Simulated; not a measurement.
A stack in vacuum: 3 layers of WTe2, started at antiparallel, no shift (WTe2 trigonal-prismatic (1H), a metastable form; facing atoms over hollows or bridges).

Methods: PBE+D3(BJ) (plane waves to 420 eV, PAW); PBE+D3(BJ) with spin-orbit coupling (plane waves to 420 eV, PAW). Geometries and values that name no level are of the first. Values not marked SOC have no spin–orbit coupling. Its k-point mesh 9×9×1, Fermi–Dirac width 0.01 eV. A dipole correction is on.

Problem. Predict its spacing and gap.

Solution. The gap between facing atomic planes is 3.21, 3.21 Å, the step of the vacuum level across the stack (top less bottom) comes out as 0.00 eV and the PBE gap over the mesh and listed points off it comes out as 0.95 eV, indirect (lowest direct gap 1.09 eV). The valence and conduction edges under the vacuum level of the lower face comes out as 4.54 and 3.59 eV. The PBE+SOC gap at the same geometry is 0.76 eV.
